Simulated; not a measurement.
IrO2 with two functionals, Ir → P

The reference is IrO$_{2}$ in the rutile structure (space group P4_2/mnm, No. 136; a = 4.529 Å, c = 3.180 Å).

(Cell as relaxed with PBE.)

Levels (PAW, earlier PAW set): PBE (420 eV, without spin-orbit coupling); PBEsol (420 eV, scalar-relativistic without spin-orbit coupling).

Each level relaxes its own structure.

```
base                      PBE    PBEsol
-------------------  --------  --------
volume per atom      10.87 Å³  10.51 Å³
lattice parameter a   4.529 Å   4.472 Å
band gap                 zero      zero
```

One thing is altered: every Ir is replaced by P, then cell and atoms are relaxed.

```tsv
quantity	PBE	PBEsol
band gap	zero	(withheld)
lattice parameter a	4.490 Å	(withheld)
c/a ratio	0.634	(withheld)
```

Question: What does PBEsol give?

Answer: 
- band gap, PBEsol: zero
- lattice parameter a, PBEsol: 4.437 Å
- c/a ratio, PBEsol: 0.633

PBE's lattice parameter a lies 0.053 Å above PBEsol's (1.2 %); the two agree on the band gap. Neither level is exact; PBEsol is the comparison here, not a measurement.

Whether these cells are dynamically stable was not tested. As relaxed here, PO2 is a hypothetical phase, not in the database extracts checked. No Hubbard U is applied, and correlation can decide whether such a compound is a metal. The final runs are not spin-polarised.
